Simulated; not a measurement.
Starting geometry of a relaxation of a model of amorphous Si₂₄O₄₉Mg, as a machine-learned potential (CHGNet) left it. It is a model cell: composition and starting density were chosen by hand, and all elements were melted together.

```yaml
crystal:
  lattice:
    - [10.35630, 0.00000, 0.00000]
    - [0.00000, 10.35630, 0.00000]
    - [0.00000, 0.00000, 10.35630]
  atoms:
    - { symbol: Si, position: [0.86456, 0.27243, 0.00533] }
    - { symbol: Si, position: [0.26489, 0.07386, 0.13789] }
    - { symbol: Si, position: [0.53854, 0.74081, 0.49361] }
    - { symbol: Si, position: [0.80182, 0.00422, 0.89464] }
    - { symbol: Si, position: [0.17250, 0.29044, 0.95854] }
    - { symbol: Si, position: [0.52408, 0.57961, 0.88505] }
    - { symbol: Si, position: [0.24805, 0.57911, 0.89906] }
    - { symbol: Si, position: [0.39643, 0.59471, 0.12299] }
    - { symbol: Si, position: [0.14162, 0.51610, 0.27187] }
    - { symbol: Si, position: [0.35302, 0.20898, 0.75144] }
    - { symbol: Si, position: [0.66035, 0.66873, 0.25626] }
    - { symbol: Si, position: [0.86073, 0.86115, 0.13977] }
    - { symbol: Si, position: [0.77776, 0.47515, 0.78699] }
    - { symbol: Si, position: [0.99751, 0.65418, 0.72891] }
    - { symbol: Si, position: [0.35117, 0.91049, 0.34272] }
    - { symbol: Si, position: [0.10079, 0.78958, 0.28746] }
    - { symbol: Si, position: [0.04633, 0.95416, 0.74084] }
    - { symbol: Si, position: [0.00081, 0.03690, 0.28665] }
    - { symbol: Si, position: [0.22542, 0.05314, 0.54965] }
    - { symbol: Si, position: [0.92197, 0.44127, 0.54517] }
    - { symbol: Si, position: [0.86699, 0.44990, 0.23571] }
    - { symbol: Si, position: [0.09114, 0.26512, 0.43515] }
    - { symbol: Si, position: [0.56860, 0.84507, 0.78175] }
    - { symbol: Si, position: [0.32688, 0.98171, 0.88023] }
    - { symbol: O, position: [0.43998, 0.62658, 0.52476] }
    - { symbol: O, position: [0.99378, 0.57468, 0.59225] }
    - { symbol: O, position: [0.21852, 0.17900, 0.45698] }
    - { symbol: O, position: [0.59153, 0.80761, 0.63034] }
    - { symbol: O, position: [0.80796, 0.38006, 0.90538] }
    - { symbol: O, position: [0.83638, 0.31721, 0.15465] }
    - { symbol: O, position: [0.20721, 0.44423, 0.96641] }
    - { symbol: O, position: [0.87440, 0.43923, 0.39472] }
    - { symbol: O, position: [0.99851, 0.78323, 0.16408] }
    - { symbol: O, position: [0.14768, 0.38763, 0.35814] }
    - { symbol: O, position: [0.78616, 0.13898, 0.97543] }
    - { symbol: O, position: [0.84748, 0.88460, 0.98595] }
    - { symbol: O, position: [0.02169, 0.32081, 0.56485] }
    - { symbol: O, position: [0.48887, 0.85387, 0.39041] }
    - { symbol: O, position: [0.01982, 0.26113, 0.98169] }
    - { symbol: O, position: [0.61885, 0.49884, 0.78658] }
    - { symbol: O, position: [0.99889, 0.80786, 0.70551] }
    - { symbol: O, position: [0.11460, 0.04883, 0.17853] }
    - { symbol: O, position: [0.38178, 0.57158, 0.80627] }
    - { symbol: O, position: [0.30372, 0.67309, 0.01570] }
    - { symbol: O, position: [0.49231, 0.50942, 0.02248] }
    - { symbol: O, position: [0.17480, 0.95892, 0.83362] }
    - { symbol: O, position: [0.58868, 0.72226, 0.88397] }
    - { symbol: O, position: [0.12867, 0.62637, 0.81213] }
    - { symbol: O, position: [0.50811, 0.66390, 0.20846] }
    - { symbol: O, position: [0.03863, 0.90797, 0.37393] }
    - { symbol: O, position: [0.25438, 0.81848, 0.25476] }
    - { symbol: O, position: [0.86601, 0.60586, 0.80542] }
    - { symbol: O, position: [0.33461, 0.08626, 0.65347] }
    - { symbol: O, position: [0.73047, 0.79136, 0.18905] }
    - { symbol: O, position: [0.31433, 0.96509, 0.03568] }
    - { symbol: O, position: [0.66806, 0.96033, 0.82272] }
    - { symbol: O, position: [0.98476, 0.17233, 0.36295] }
    - { symbol: O, position: [0.10905, 0.64723, 0.35435] }
    - { symbol: O, position: [0.27337, 0.92468, 0.47833] }
    - { symbol: O, position: [0.36117, 0.04846, 0.26285] }
    - { symbol: O, position: [0.92047, 0.02978, 0.79518] }
    - { symbol: O, position: [0.20893, 0.25265, 0.80987] }
    - { symbol: O, position: [0.66476, 0.68179, 0.41331] }
    - { symbol: O, position: [0.86665, 0.00138, 0.21398] }
    - { symbol: O, position: [0.40555, 0.12111, 0.87328] }
    - { symbol: O, position: [0.25859, 0.21932, 0.07262] }
    - { symbol: O, position: [0.43136, 0.31930, 0.68379] }
    - { symbol: O, position: [0.28816, 0.52200, 0.21106] }
    - { symbol: O, position: [0.08268, 0.03153, 0.61005] }
    - { symbol: O, position: [0.41662, 0.87616, 0.80776] }
    - { symbol: O, position: [0.80032, 0.41579, 0.64280] }
    - { symbol: O, position: [0.74406, 0.54379, 0.20801] }
    - { symbol: O, position: [0.01021, 0.49767, 0.18159] }
    - { symbol: Mg, position: [0.45593, 0.48928, 0.63983] }
```

All values below come from PBE, scalar-relativistic without spin-orbit coupling (plane waves to 420 eV, PAW). Sampling: the zone centre alone; Fermi-Dirac width 0.02 eV; no spin polarisation. The cell is held.

Bonds are counted up to Si-Si 2.60 Å, Si-O 1.90 Å, Si-Mg 2.82 Å, O-O 1.58 Å, O-Mg 2.48 Å, Mg-Mg 3.19 Å. Two cations that share two anions don't count as bonded, nor two that share one unless they lie closer than Si-Si 2.38 Å, Si-Mg 2.74 Å, Mg-Mg 3.10 Å.

Q: What does the relaxation do?

A: The energy falls by 1 meV/atom in 8 steps, and the largest force component goes from 0.25 to 0.010 eV/Å. The calculation finished and met its thresholds. Stress components of up to 2.7 GPa stay. Mean coordination at one set of cut-offs (metal atoms count anions alone where O, N, F or Cl are present): Si 4.00 to 4.00, O 2.04 to 2.04, Mg 4.00 to 4.00.

Q: Which 12 atoms move most, and how (Å, apart from the cell's own change and a common shift)?

A: 
```
atom     dx     dy     dz
----  -----  -----  -----
O67    0.08  -0.03   0.10
O25    0.07  -0.02  -0.01
Si10   0.04  -0.03   0.05
Mg74  -0.04  -0.05  -0.03
O65    0.03  -0.06   0.02
O71   -0.04   0.03  -0.03
O63    0.03   0.04  -0.03
O54   -0.01   0.03  -0.05
O43   -0.02  -0.04  -0.01
O62    0.04  -0.01   0.03
O55   -0.03  -0.04   0.01
Si20  -0.04   0.02  -0.02
```
